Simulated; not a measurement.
Start from LiTaO₃ (space group R3c, No. 161; a = 5.191 Å, c = 13.914 Å (hexagonal axes)).

(Cell as relaxed with PBE.)

Levels (PAW, earlier PAW set): PBE (420 eV, spin-orbit coupling left out); PBEsol (420 eV, without spin-orbit coupling).

Each level relaxes its own structure.

| base | PBE | PBEsol |
|---|---|---|
| volume per atom | 10.82 Å³ | 10.49 Å³ |
| lattice parameter a | 9.810 bohr | 9.711 bohr |

Perturbation: Be takes the place of Li on all its sites; the structure is relaxed again.

```
quantity                                 PBE  PBEsol
-----------------------------  -------------  ------
magnetic state                 ferromagnetic       ?
shortest interatomic distance     2.965 bohr       ?
```

### Question
Predict the PBEsol column.

### Answer

- magnetic state, PBEsol: ferromagnetic
- shortest interatomic distance, PBEsol: 2.955 bohr

PBE's shortest interatomic distance lies 0.0109 bohr above PBEsol's (0.4 %); the two agree on the magnetic state. Neither level is exact; PBEsol is the comparison here, not a measurement.

The magnetic state is the one reached from the starting moments; the real material's order can differ, and small cells can't hold many antiferromagnetic ones. Whether these cells are dynamically stable was not tested. As relaxed here, TaBeO3 is a hypothetical phase, not in the database extracts checked. No Hubbard U is applied, and correlation can decide whether such a compound is a metal. TaBeO3 (to R-3c) changed shape or symmetry markedly on relaxing and may have left the parent's structure type.
